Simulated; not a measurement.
## zincblende BAs (F-43m), uniaxial stress along [001]: does the functional matter?

```
CELL_PARAMETERS angstrom
      0.00000     2.38394     2.38394
      2.38394     0.00000     2.38394
      2.38394     2.38394     0.00000
ATOMIC_POSITIONS crystal
  B  0.00000 0.00000 0.00000
  As 0.25000 0.25000 0.25000
```

The cells are shared (cell and atoms relaxed with PBEsol, then loaded; tension negative); 2 levels. SOC is spin-orbit coupling.

| Level | gap at -16.00 GPa (eV) | gap unloaded (eV) | gap at 9.60 GPa (eV) |
|---|---|---|---|
| PBE+SOC | 0.617 | 1.116 | 0.398 |
| r2SCAN+SOC | 0.770 | 1.300 | 0.541 |

**Question.** Do the levels agree better on the gap or on its shift under load?

**Answer.** Changes against zero load: PBE+SOC -0.499 and -0.718 eV; r2SCAN+SOC -0.530 and -0.759 eV. The unloaded gaps spread over 0.184 eV and the shifts over 0.041 eV, so the levels agree better on the shift. Adding the shifts of PBE+SOC to the unloaded gap of r2SCAN+SOC gives 0.801 and 0.582 eV, against 0.770 and 0.541 eV computed.

 Gaps are resolved to about 0.01 eV; the mean electron masses of the levels agree within half at each load. Every relaxation keeps the zincblende phase, so a transition, a distortion that breaks the symmetry or fracture can't show.
